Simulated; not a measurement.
**ZnSe under a change: holes 2.0×10^21 cm⁻³**

Start from ZnSe in the zinc blende structure (space group F-43m, No. 216; a = 5.733 Å).

Now apply this change: hole doping at 2.0×10^21 cm⁻³ (0.0942 per cell), with a uniform compensating background at fixed cell and a 300 K Fermi–Dirac width.

Level of theory: PBE/PAW, scalar-relativistic without spin-orbit coupling. k-mesh 23×23×23 (Γ-centred); smearing 0.0259 eV (Fermi–Dirac).

The gap between the host's bands goes up by 0.06 eV (1.15 eV → 1.21 eV) and the gap character is still direct at Γ. The valley order (the lowest conduction-band minima on the path, energy above the VBM, named in the base's zone) stays the same, with the energies going from Γ 1.15 eV; L along ⟨111⟩ 2.49 eV to Γ 1.21 eV; L along ⟨111⟩ 2.54 eV and the Fermi level relative to the doped band's edge (positive inside the band; to 0.05 eV) amounts to +0.25 eV.

Charged cell with a jellium background: band edges are those of the host's band count, and energies are not comparable with the neutral cell. Each relaxation kept the symmetry of its starting cell; stability was not tested.
